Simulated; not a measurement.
**MgTe: strain along the normal**

MgTe (zinc blende, F-43m, 34.477 Å³/atom at rest) under an equal strain ε in the (111) plane with the normal axis free, as in a coherent film. PBE in a plane-wave DFT program (PAW, default set), 420 eV, 9×9×9 Γ-centred mesh, Fermi-Dirac smearing 0.05 eV; ions are relaxed within the symmetry of each cell.

Here s stands for strain and y for normal strain.

| strain (%) | normal strain (%) |
|---|---|
| -2.50 | ? |
| -1.25 | 0.97 |
| -0.83 | 0.63 |
| -0.42 | 0.31 |
| 0.00 | 0.00 |
| 0.42 | -0.33 |
| 0.83 | -0.65 |
| 1.25 | -0.98 |

Fit y of the 7 rows that show it with a straight line. Means: s 0, y -0.007. About the means, the sum of products is -3.7687 and the sum of squares of s is 4.8556; the slope is their ratio. Least squares gives y = -0.007 - 0.7762·s. Residuals (row less fit): 0.007, -0.007, -0.009, 0.007, 0.003, 0.001, -0.003; standard error 0.007 (degrees of freedom: 5). The slope, -0.78, is the elastic response of the normal axis.

Q: What does the fit predict for y at s = -2.50, and how far is the calculated value from it?

A: y = -0.007 - 0.7762 × (-2.50) = 1.934%. The calculation gives 1.97%, 0.036% above the prediction (1.2 % of the range of y in the table). The row lies outside the fitted rows, so this is an extrapolation. From the scatter of the fitted rows alone, a prediction at this place has a standard error of 0.011%, so the miss is 3.3 times that.

MgTe stands in this structure, whereas wurtzite is the usual form. Rows are the converged runs of the series near zero and its far end; series whose fitted rows scatter by over a few per cent of the range, as at a crossing or softening among them, aren't shown in this form. Most that stay on the fit to the last digits aren't either.
